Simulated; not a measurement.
Pt: energy against strain

Pt (fcc, Fm-3m, 15.667 Å³/atom at rest, cube axes along x, y and z) under a strain ε along a cube axis (axis z), the other axes held. PBE in a plane-wave DFT program (PAW, default set), 420 eV, 28×28×28 Γ-centred mesh, Fermi-Dirac smearing 0.10 eV; ions are relaxed within the symmetry of each cell.

Here s stands for strain and y for E less E0.

| strain (%) | E less E0 (meV/atom) |
|---|---|
| -3.00 | ? |
| -1.50 | 2.90 |
| -1.00 | 1.15 |
| -0.50 | 0.19 |
| 0.00 | 0.00 |
| 0.50 | 0.55 |
| 1.00 | 1.83 |
| 1.50 | 3.80 |

Problem. Fit y against s with a parabola, and predict the withheld value at s = -3.00.

Solution. Least squares gives y = -0.001 + 0.3157·s + 1.4895·s². Residuals (row less fit): 0.023, -0.023, -0.024, 0.001, 0.021, 0.026, -0.024; standard error 0.029 (degrees of freedom: 4). Twice the quadratic coefficient over the volume, 2 × 1.4895 meV × 10⁴ × 0.1602 / 15.667 Å³, is the elastic constant C11 = 305 ± 3 GPa. At the withheld row, y = -0.001 + 0.3157 × (-3.0) + 1.4895 × (-3.0)² = 12.457 meV/atom. The calculation gives 13.13 meV/atom, 0.673 meV/atom above the prediction (5.1 % of the range of y in the table). The row lies outside the fitted rows, so this is an extrapolation. From the scatter of the fitted rows alone, a prediction at this place has a standard error of 0.110 meV/atom, so the miss is 6.1 times that.

One order more, fitted to all 13 runs of the series, follows each within 0.01, so the miss is the next term of a smooth law. In a metal these values are sensitive to mesh and smearing; energies are taken to zero smearing, stresses follow the free energy. Rows are the converged runs of the series near zero and its far end; series whose fitted rows scatter by over a few per cent of the range, as at a crossing or softening among them, aren't shown in this form. Most that stay on the fit to the last digits aren't either.
